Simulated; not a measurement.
**Effect of uniaxial strain ε_zz = +0.75 % on GaCuSe2**

Take GaCuSe2 in the chalcopyrite structure (space group I-42d, No. 122; a = 5.570 Å, c = 11.075 Å) as the base. Axes: x, y, z lie along a, b, c of the conventional cell.

Perturbation: uniaxial strain ε_zz = +0.75 %, all other strain components held at zero, atoms relaxed at fixed cell.

Calculations: PBEsol (PAW; 420 eV plane waves; spin-orbit coupling left out). Γ-centred 8×8×8 mesh, Fermi–Dirac width 0.05 eV.

The volume per atom increases by 0.161 Å³ to 21.64 Å³ and the space group is still I-42d (No. 122). The shortest interatomic distance goes up by 0.006 Å (2.381 Å → 2.387 Å) and the energy rises by 0.4 meV/atom. The pressure (mean of the normal stresses, compression positive) goes from zero to -0.52 GPa and the band gap falls by 0.02 eV to 0.10 eV. The gap character stays direct at Γ and the width of the top valence band falls by 0.03 eV, from 1.02 eV to 0.99 eV. The valence-band top at Γ (three highest levels, from the VBM) becomes 0.00, -0.07, -0.07 eV (base: 0.00, -0.09, -0.09 eV) and the stress (xx, yy, zz, yz, xz, xy; compression positive) is (-0.43, -0.43, -0.71, 0.00, 0.00, 0.00) GPa.

Stability against distortions was not tested. The final runs are not spin-polarised. The zero or small gap of GaCuSe2 can change with the level of theory.
